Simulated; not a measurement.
A structure of bcc W (1 1 0) on 3C silicon carbide (0 0 1) (film strained to the substrate, started from cuts of the bulks and a machine-learned relaxation; slabs C18Si15 and W16, which can lie off the formulas) off equilibrium:

```yaml
crystal:
  lattice:
    - [9.29138, 0.00000, -0.00456]
    - [0.00000, 3.09713, -0.00269]
    - [1.27882, 0.75552, 20.75778]
  atoms:
    - { symbol: C, position: [0.64688, 0.44053, 0.14001] }
    - { symbol: C, position: [0.31454, 0.46494, 0.13678] }
    - { symbol: C, position: [0.97947, 0.46298, 0.14504] }
    - { symbol: C, position: [0.50468, 0.95146, 0.02907] }
    - { symbol: C, position: [0.12835, 0.03399, 0.03679] }
    - { symbol: C, position: [0.85415, 0.95167, 0.03605] }
    - { symbol: C, position: [0.61710, 0.41274, 0.35210] }
    - { symbol: C, position: [0.28723, 0.39415, 0.35182] }
    - { symbol: C, position: [0.95256, 0.41554, 0.35072] }
    - { symbol: C, position: [0.46525, 0.92684, 0.24489] }
    - { symbol: C, position: [0.13628, 0.93473, 0.24608] }
    - { symbol: C, position: [0.79749, 0.93352, 0.24718] }
    - { symbol: C, position: [0.59497, 0.45247, 0.56431] }
    - { symbol: C, position: [0.25230, 0.16314, 0.56118] }
    - { symbol: C, position: [0.93044, 0.44959, 0.56383] }
    - { symbol: C, position: [0.43830, 0.85839, 0.45906] }
    - { symbol: C, position: [0.10490, 0.86330, 0.45525] }
    - { symbol: C, position: [0.77269, 0.92925, 0.45654] }
    - { symbol: Si, position: [0.63977, 0.92975, 0.19367] }
    - { symbol: Si, position: [0.30731, 0.94965, 0.19105] }
    - { symbol: Si, position: [0.97341, 0.94970, 0.19583] }
    - { symbol: Si, position: [0.82378, 0.44358, 0.09029] }
    - { symbol: Si, position: [0.49157, 0.44362, 0.08547] }
    - { symbol: Si, position: [0.14760, 0.51299, 0.08766] }
    - { symbol: Si, position: [0.60967, 0.90231, 0.40512] }
    - { symbol: Si, position: [0.28129, 0.87874, 0.40465] }
    - { symbol: Si, position: [0.94596, 0.90427, 0.40309] }
    - { symbol: Si, position: [0.79082, 0.42271, 0.29958] }
    - { symbol: Si, position: [0.45918, 0.41425, 0.29827] }
    - { symbol: Si, position: [0.12823, 0.42105, 0.29881] }
    - { symbol: Si, position: [0.76843, 0.42501, 0.50823] }
    - { symbol: Si, position: [0.43104, 0.34049, 0.51286] }
    - { symbol: Si, position: [0.09791, 0.34496, 0.50819] }
    - { symbol: W, position: [0.01829, 0.99538, 0.62865] }
    - { symbol: W, position: [0.51739, 0.98249, 0.63134] }
    - { symbol: W, position: [0.76356, 0.50183, 0.63885] }
    - { symbol: W, position: [0.26692, 0.58739, 0.63156] }
    - { symbol: W, position: [0.75898, 0.98511, 0.74501] }
    - { symbol: W, position: [0.25200, 0.00917, 0.74145] }
    - { symbol: W, position: [0.50497, 0.48547, 0.74178] }
    - { symbol: W, position: [0.00449, 0.48578, 0.74369] }
    - { symbol: W, position: [0.49517, 0.96832, 0.84703] }
    - { symbol: W, position: [0.98920, 0.96832, 0.85710] }
    - { symbol: W, position: [0.23859, 0.47166, 0.84746] }
    - { symbol: W, position: [0.74676, 0.46742, 0.85565] }
    - { symbol: W, position: [0.23595, 0.94260, 0.95167] }
    - { symbol: W, position: [0.71573, 0.94817, 0.96303] }
    - { symbol: W, position: [0.97910, 0.43999, 0.97470] }
    - { symbol: W, position: [0.47612, 0.45146, 0.95685] }
```

Level of theory: PBE (plane waves to 420 eV, PAW). Scalar-relativistic, without spin–orbit coupling; the runs are not spin-polarised. Its k-point mesh 3×8×1, Fermi–Dirac width 0.05 eV.

Task: What forces act on the atoms (eV/Å, in the order given), and what is the pressure?

Result: 
| atom | Fx | Fy | Fz |
|---|---|---|---|
| C1 | 0.043 | -0.149 | -0.405 |
| C2 | 0.130 | -0.066 | 0.106 |
| C3 | 0.030 | -0.060 | 0.233 |
| C4 | 0.229 | -0.219 | 0.710 |
| C5 | 0.340 | -0.463 | 0.254 |
| C6 | -0.506 | -0.006 | 0.705 |
| C7 | 0.047 | 0.008 | 0.027 |
| C8 | 0.073 | 0.027 | 0.007 |
| C9 | -0.028 | -0.065 | -0.013 |
| C10 | 0.125 | 0.029 | -0.010 |
| C11 | -0.008 | -0.076 | 0.133 |
| C12 | -0.075 | -0.011 | 0.009 |
| C13 | 0.454 | 0.078 | -0.888 |
| C14 | -0.435 | 0.133 | -0.370 |
| C15 | 0.079 | 0.464 | -0.918 |
| C16 | 0.097 | 0.034 | -0.262 |
| C17 | 0.024 | -0.067 | -0.095 |
| C18 | 0.081 | -0.154 | -0.005 |
| Si19 | 0.153 | 0.140 | -0.050 |
| Si20 | -0.198 | 0.025 | 0.023 |
| Si21 | -0.024 | -0.020 | -0.048 |
| Si22 | 1.149 | 0.237 | 0.086 |
| Si23 | -0.565 | 0.260 | -0.300 |
| Si24 | -0.737 | -0.253 | 0.227 |
| Si25 | 0.020 | -0.100 | -0.066 |
| Si26 | -0.120 | 0.198 | -0.102 |
| Si27 | 0.067 | -0.067 | -0.058 |
| Si28 | 0.001 | -0.099 | -0.108 |
| Si29 | -0.095 | 0.071 | 0.076 |
| Si30 | 0.070 | 0.040 | -0.086 |
| Si31 | -0.090 | 0.198 | 0.650 |
| Si32 | 0.122 | 0.298 | -0.247 |
| Si33 | -0.135 | 0.182 | 0.053 |
| W34 | -0.655 | -0.487 | 1.115 |
| W35 | 0.779 | -0.624 | 1.085 |
| W36 | -0.076 | -0.444 | 0.297 |
| W37 | -0.084 | 0.183 | 0.913 |
| W38 | -0.187 | 0.172 | -0.627 |
| W39 | 0.120 | -0.106 | 0.136 |
| W40 | -0.386 | -0.027 | 0.157 |
| W41 | 0.307 | 0.147 | -0.162 |
| W42 | -0.058 | 0.123 | -0.250 |
| W43 | -0.008 | 0.173 | -0.443 |
| W44 | 0.196 | -0.170 | 0.347 |
| W45 | -0.161 | -0.082 | 0.267 |
| W46 | 0.700 | 0.601 | -0.015 |
| W47 | -0.673 | 0.288 | -1.484 |
| W48 | -0.211 | -0.348 | -0.199 |
| W49 | 0.076 | 0.054 | -0.404 |

Pressure: -1.12 GPa.
